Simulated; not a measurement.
The parent structure is a 12-atom supercell of GeO₂ in the rutile structure (space group P4_2/mnm, No. 136; a = 4.488 Å, c = 2.905 Å) at its relaxed geometry.

The values are results of plane-wave PAW DFT at the PBE level (unnamed code 420 eV), no spin-orbit coupling, not measurements.

Base values:

The pressure is 0.0 GPa. The mean distance from the defect site to its nearest host atoms comes out as 1.90 Å.

Perturbation: one Ge atom is replaced by Zn, atoms relaxed at fixed cell, starting from a slightly rattled geometry.

How does this affect the largest displacement of a host atom from its site in the perfect cell, pressure and mean distance from the defect site to its nearest host atoms?

The largest displacement of a host atom from its site in the perfect cell amounts to 0.08 Å; the pressure goes from zero to 7.4 GPa; the mean distance from the defect site to its nearest host atoms goes up by 0.08 Å to 1.98 Å.

The magnetic state is the one reached from the starting moments; the real material's order can differ, and small cells can't hold many antiferromagnetic ones. The cell is small, so the values are those of an ordered compound at a high defect concentration; dilute-limit values will differ. A case with no gap was solved on a k-mesh chosen for an insulator, which is coarse for it. The defect cell is spin-polarised and ends with 1.9 μB.
